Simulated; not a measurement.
CdS, thickness series

Take CdS in the wurtzite structure (space group P6_3mc, No. 186; a = 4.197 Å, c = 6.830 Å) as the base. Axes: x lies along a and z along c of the hexagonal cell.

Free-standing slabs (4 atom(s) a layer) normal to the y axis with 15 Å of vacuum; in-plane cell held at bulk.

Calculations: PBE (PAW; 420 eV plane waves; no SOC), earlier PAW set.

Notes on the quantities. excess energy per area of both faces: slab less bulk energy over the cell's area: twice a surface energy.

```tsv
case	shortest interatomic distance	band gap	thickness between the outermost nuclei	excess energy per area of both faces
base	2.566 Å	1.11 eV	–	–
1 layer	[?]	1.97 eV	1.69 Å	–
2 layers	2.441 Å	1.61 eV	5.30 Å	[?]
3 layers	2.433 Å	1.45 eV	8.88 Å	0.64 J/m²
4 layers	2.432 Å	[?]	12.49 Å	[?]
```

**Question.** What belongs in the blanks?

**Answer.** 
- 1 layer, shortest interatomic distance: 2.474 Å
- 2 layers, excess energy per area of both faces: 0.62 J/m²
- 4 layers, band gap: 1.36 eV
- 4 layers, excess energy per area of both faces: 0.65 J/m²

The excess energy carries the mismatch between the slab's and the bulk's meshes. Whether these cells are dynamically stable was not tested.
